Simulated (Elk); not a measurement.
# Short convergence ladders for zincblende InN (one atom moved off its site, which lowers the symmetry to R3m; 2 atoms in the cell)

```xyz
2
Lattice="0.0000 2.4775 2.4775 2.4775 0.0000 2.4775 2.4775 2.4775 0.0000" Properties=species:S:1:pos:R:3 pbc="T T T"
In     0.0289     0.0289     0.0289
N      1.2388     1.2388     1.2388
```

Base method: Elk with LDA (PW92), all-electron FP-LAPW, Elk's shipped species files, APW+lo basis with extra local orbitals.

Base settings: rgkmax = 7.5; swidth = 0.000734986 Ha; ngridk = 4 4 4; gmaxvr = 14 1/bohr; nxlo = 2; lorbcnd = true; rmtscf = 0.84; lmaxi = 2; maxscl = 100.

Core times come from one kind of shared machine, to one figure; runs under 30 s give none.

**Shifted k-point meshes**

In this ladder: vkloff = 0.5 0.5 0.5.

Only quantities that move along the ladder and can be compared are tabulated.

| ngridk | free energy less the last step's (meV/atom) | core time / last (rough) |
|---|---|---|
| 2 2 2 | 24.98 | – |
| 4 4 4 | -1.04 | – |
| 6 6 6 | -0.16 | 0.4 |
| 7 7 7 | 0.26 | 0.5 |
| 9 9 9 | 0.00 | 1 |

Coarsest ngridk that holds the free energy within 5 meV/atom of the last step, with all finer ones: 4 4 4; the step before is off by 25 meV/atom.

**The k-point mesh at a smearing width of 0.3 eV**

In this ladder: swidth = 0.0110248 Ha.

Only quantities that move along the ladder and can be compared are tabulated.

| ngridk | free energy less the last step's (meV/atom) |
|---|---|
| 4 4 4 | 19.84 |
| 5 5 5 | 4.88 |
| 6 6 6 | -0.88 |
| 7 7 7 | 0.00 |

Coarsest ngridk that holds the free energy within 2 meV/atom of the last step, with all finer ones: 6 6 6; the step before is off by 4.9 meV/atom.

On the base run: the starting cell has typed, rounded lattice constants, without a prior relaxation at this level. Its lattice was rescaled by up to half a per cent. One atom was moved a little off its site on purpose. Values depend on the basis (sphere radii, cutoffs, local orbitals), which need not be converged. The run gives no clean gap (levels at the Fermi energy touch, overlap or are partly filled at this smearing), which alone does not show that the compound is a metal. Without a gap this mesh is coarse (it stands for a supercell whose shortest vector is 14 Å).
